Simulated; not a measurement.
We consider LaN (model structure, from the zincblende type, F-43m, No. 216), described by PBE0 form with 20 % exact exchange (PAW).

Settings: plane-wave cutoff 460 eV, 8×8×8 k mesh, Fermi–Dirac smearing 0.01 eV, scalar-relativistic PAW data made under PBE.

Cell (relaxed with PBEsol):

Space group F-43m (No. 216); a = b = c = 5.5465 Å, α = β = γ = 90.00°

```
atom  site  symmetry       x       y       z
----  ----  --------  ------  ------  ------
N       4c      -43m  0.2500  0.2500  0.2500
La      4a      -43m  0.0000  0.0000  0.0000
```
(The calculation used a cell of 2 atoms; values per cell refer to that cell.)

### Question
Predict the band gap, smallest direct gap on the k points sampled and direct gap at Γ.

### Answer

- band gap = 2.54 eV (on the SCF k mesh)
- smallest direct gap on the k points sampled = 3.63 eV
- direct gap at Γ = 4.82 eV

Note: the cell keeps the symmetry of its start, so it can be a saddle point; cell and atoms aren't relaxed at this level (pressure 2.6 GPa).

Spin–orbit coupling is not included.

Static lattice: no zero-point or thermal effects.

A model structure was made by putting elements into a prototype or built by hand; it is no filed structure, need not be a known phase, and can be a saddle point held by its symmetry.

The program is a code for electronic structure.
